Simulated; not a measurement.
Model: Si(100) 2x1 dimer surface, one row of 4 dimers, 5 layers, bottom layer H-capped and fixed, every top atom capped by H; cell 7.7 x 15.3 Å; two neighbouring H replaced by OH; about 5 Å thick over the host's atoms, 24 atoms held; the lower dihydride is canted and the layers over it are shifted sideways by a few tenths of an Å, alike in all states. Calculation: PBE-D3(BJ) (plane waves to 420 eV, PAW). k mesh 2 x 1 x 1. The slab states were run without spin polarisation. No Hubbard U. A thicker slab, a larger cell or a denser mesh can move such energies by a tenth of an eV or more. Each barrier is the saddle point's height over the relaxed start (climbing-image NEB, finished by a saddle search where needed); no vibrational corrections are included. The saddle order is not shown. The ends were relaxed from one prepared geometry each.

Step: DMZ, bound to one O-H group, takes the H of a neighbouring group, which it binds too. Bonds to break: O(64)-H(65), Zn(a0)-C(a5). Bonds to form or keep: O(64)-Zn(a0), H(65)-C(a5).

Relaxed start, atoms near the reaction:

```
atom     x (Å)   y (Å)   z (Å)
------  ------  ------  ------
Si(1)    1.678   4.469   7.609
Si(5)    1.041   6.376   6.387
H(30)    1.144   4.447   9.011
H(31)   -3.054   4.451   9.013
Si(32)   1.682   8.310   7.554
Si(33)   1.669  12.143   7.616
Si(34)   4.064   8.318   7.544
Si(36)   1.035  10.240   6.386
H(60)    1.126  12.128   9.015
O(62)   -3.305   8.310   9.215
H(63)    3.502   8.336   9.688
O(64)    1.484   8.314   9.227
H(65)    0.726   7.813   9.605
Zn(a0)  -1.347   8.508  10.612
C(a1)   -1.588  10.336  11.198
H(a2)   -0.992  10.569  12.092
H(a3)   -1.273  11.023  10.399
H(a4)   -2.643  10.548  11.422
C(a5)   -0.862   6.643  10.239
H(a6)   -0.865   6.393   9.166
H(a7)    0.064   6.250  10.684
H(a8)   -1.686   6.062  10.682
```

Q: What does the calculation give for this step?

A: Barrier 0.62 eV forward and 1.47 eV back, reaction energy -0.85 eV.

Q: How long are the bonds that change, at the top of the path?

A: 
```tsv
pair	start (Å)	top (Å)	end (Å)
O(64)-H(65)	0.98	1.27	2.74
O(64)-Zn(a0)	3.16	2.30	1.80
H(65)-C(a5)	2.07	1.39	1.09
Zn(a0)-C(a5)	1.96	2.13	3.52
```

Here DMZ is dimethylzinc.
